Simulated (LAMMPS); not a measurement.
Impacts with the tilt varied (azimuth 22°, or 0° at normal incidence); first case: 40 independent impacts of a 200 eV Si atom on a fresh (001) slab of Si (diamond structure) at 300 K, 0° from the normal (azimuth 0°), each followed for 5.2 ps in a slab 37 Å deep.

Model: classical MD, pair style tersoff/zbl, file SiC.tersoff.zbl (LAMMPS).

```tsv
tilt (°)	sputter yield	vacant sites below 4 Å	mean depth of stopped ions	reflected
0	0.10 ± 0.05 atoms/ion	2.5 ± 0.2	3.0 ± 0.4 Å	0 of 40
7	0.25 ± 0.09 atoms/ion	3.0 ± 0.3	4.0 ± 0.4 Å	0 of 40
45	(withheld)	2.1 ± 0.3	10 ± 1 Å	9 of 40
65	1.2 ± 0.1 atoms/ion	(withheld)	(withheld)	16 of 40
```

### Question
Fill in the missing entries.

### Answer

- 45, sputter yield: 0.9 ± 0.2 atoms/ion
- 65, mean depth of stopped ions: 3.8 ± 0.6 Å
- 65, vacant sites below 4 Å: 0.6 ± 0.1

Caution: no electronic stopping, which lengthens ranges.

Caution: depths under zero lie above the old surface, the extra atoms can include the ion, and sites are counted after a short relaxation.

Caution: the (001) face starts bulk-cut, without dimer rows.

Caution (1 of the 4 rows): some ions came near the held bottom, so the tail is cut.
